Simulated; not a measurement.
## O vacancy + O interstitial (second shell) in corundum

Computed with PBE, PAW (plane waves to 420 eV). A 2×2×1 supercell of 120 sites was used; the energies come from a 2×2×2 Γ-centred sampling of its zone. Sites at the start: the O site; void 3.46 Å away. Spin–orbit coupling is left out. Each state is the lowest found from its start.

Formation energies E_f are those of the neutral cell. No atoms are exchanged, so E_f doesn't depend on chemical potentials.

On relaxation the parts recombined: the neutral cell returned to the perfect crystal (formation energy 0.000 eV). One starting geometry was tried, with starting moments of 0 and 2 μB; both runs ended in the non-magnetic perfect crystal.
